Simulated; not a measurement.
# AlP in the zinc blende structure (space group F-43m, No. 216)

```xyz
2
Lattice="0.0000 2.7393 2.7393 2.7393 0.0000 2.7393 2.7393 2.7393 0.0000" Properties=species:S:1:pos:R:3 pbc="T T T"
P      1.3697     1.3697     1.3697
Al     0.0000     0.0000     0.0000
```

Method: DFT with r2SCAN, PAW potentials and a 500 eV plane-wave cutoff, without spin-orbit coupling. k-mesh 10×10×10 (Γ-centred); smearing 0.05 eV (Fermi–Dirac).

```yaml
volume_per_atom: 20.56 Å³
density: 2.34 g/cm³
band_gap: 1.93 eV, indirect, Γ → X
electron_mass: 0.76 mₑ along k, 0.25 mₑ across
Hole mass (degenerate bands, along [100]): 0.22, 0.54, 0.54 mₑ
Lowest conduction-band minima above the VBM: X along ⟨100⟩ 1.93 eV; L along ⟨111⟩ 3.28 eV
total_energy: -650.533 eV/atom (σ→0; compares only within this code and set-up)
```

Effective masses come from finite differences of ±0.01 Å⁻¹. Along k means along the line from Γ to the band edge. Stability against distortions was not tested.
